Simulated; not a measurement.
Band gap (eV)

Cell A: LiCl (rock salt, Fm-3m), 2 atoms in the cell, k-point mesh 12×12×12 on the run's own vectors. Conventional cell: a = 5.1489 Å, b = 5.1489 Å, c = 5.1489 Å, α = 90.00°, β = 90.00°, γ = 90.00°.

Cell B: LiBr (rock salt, Fm-3m), 2 atoms in the cell, k-point mesh 10×10×10 on the run's own vectors. Conventional cell: a = b = c = 5.509 Å, α = β = γ = 90.00°.

Cell C: LiI (rock salt, Fm-3m), 2 atoms in the cell, k-point mesh 10×10×10 on the run's own vectors. Conventional cell: a = b = c = 6.018 Å, α = β = γ = 90.00°.

All numbers come from an electronic-structure code, plane waves with PAW, the program's default PAW set, cutoff 420 eV, 500 eV for r2SCAN. The structures are at rest with PBE; other levels are single points on them. HSE06 runs on coarser k-point meshes, which give the PBE gaps of the finer ones within 0.03 eV. Neutral cells; Fermi-Dirac smearing of at most 0.05 eV in the solids, energies taken to zero width. The lattices are those relaxed with PBE, so at other levels the solids can be strained, which adds to the spread. The runs are scalar-relativistic, without spin-orbit coupling. A dispersion term ran beside these levels; it doesn't touch the electrons. Gaps are highest filled to lowest empty Kohn-Sham level on the run's k-point mesh, states of defects and surfaces included; edges off the mesh make the true gap smaller, and under 0.08 eV counts as none.

| system | PBE | r2SCAN | HSE06 |
|---|---|---|---|
| A | 6.26 (direct) | 7.16 (direct) | … |
| B | 4.92 (direct) | 5.80 (direct) | 6.14 |
| C | 4.25 (direct) | 5.01 (indirect) | … |

Question: Some entries are withheld; supply them.

Answer: 
- A, HSE06: 7.66
- C, HSE06: 5.28
